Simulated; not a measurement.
By hand: energy of one form of ZrO2 over another

This concerns the energy of one form of ZrO2 over another. The value is E(A) − E(B), in meV per atom.

A: ZrO2 (Pca2₁), 12 atoms in the cell.
```xyz
12
Lattice="0.0000 5.0981 0.0000 0.0000 0.0000 5.1279 5.3238 0.0000 0.0000" Properties=species:S:1:pos:R:3 pbc="T T T"
Zr     0.1629     3.7432     3.8454
Zr     5.1609     1.3549     1.2815
Zr     2.4990     3.7432     1.2815
Zr     2.8248     1.3549     3.8454
O      1.2032     2.3726     2.5717
O      4.1206     2.7255     0.0077
O      1.4587     2.3726     0.0077
O      3.8651     2.7255     2.5717
O      1.9403     4.7665     3.1004
O      3.3835     0.3316     0.5364
O      0.7216     4.7665     0.5364
O      4.6022     0.3316     3.1004
```

B: ZrO2 (P2₁/c), 12 atoms in the cell.
```
ZrO2
1.0
    5.18954     0.00000    -0.01196
    0.00000     5.24210     0.00000
   -0.89210     0.00000     5.30369
Zr O
4 8
Direct
  0.72423   0.95621   0.78997
  0.27577   0.04379   0.21003
  0.27577   0.45621   0.71003
  0.72423   0.54379   0.28997
  0.06499   0.17363   0.84999
  0.93501   0.82637   0.15001
  0.93501   0.67363   0.65001
  0.06499   0.32637   0.34999
  0.54902   0.25676   0.02446
  0.45098   0.74324   0.97554
  0.45098   0.75676   0.47554
  0.54902   0.24324   0.52446
```

Setting: static, neutral cells (PAW) whose structures rest at the PBE level. The program runs with its default PAW set. Other levels take these structures. The lattices are those relaxed with PBE, so at other levels the solids can be strained, which adds to the spread. A D4 dispersion term was computed beside r2SCAN and is taken off here; RPBE was run without one.

Total energies of the cells in eV, at zero smearing width. They compare only within one column; the weights balance every element.

| cell | atoms | weight | r2SCAN | RPBE |
|---|---|---|---|---|
| A: ZrO2 (Pca2₁) | 12 | +1 | -21352.68195 | -21336.59238 |
| B: ZrO2 (P2₁/c) | 12 | −1 | -21352.88339 | -21336.95687 |

r2SCAN: (-21352.68195) − (-21352.88339) = 0.201 eV; dividing by 12 atoms gives 17 meV/atom.

RPBE: (-21336.59238) − (-21336.95687) = 0.364 eV; dividing by 12 atoms gives 30 meV/atom.

What follows from the r2SCAN value: Against the thermal energy at 300 K, k_BT = 25.9 meV, the difference of 16.8 meV per atom is 0.65 k_BT. To turn the order at 1000 K, where k_BT = 86.2 meV, the higher one would need 0.19 k_B per atom more entropy.
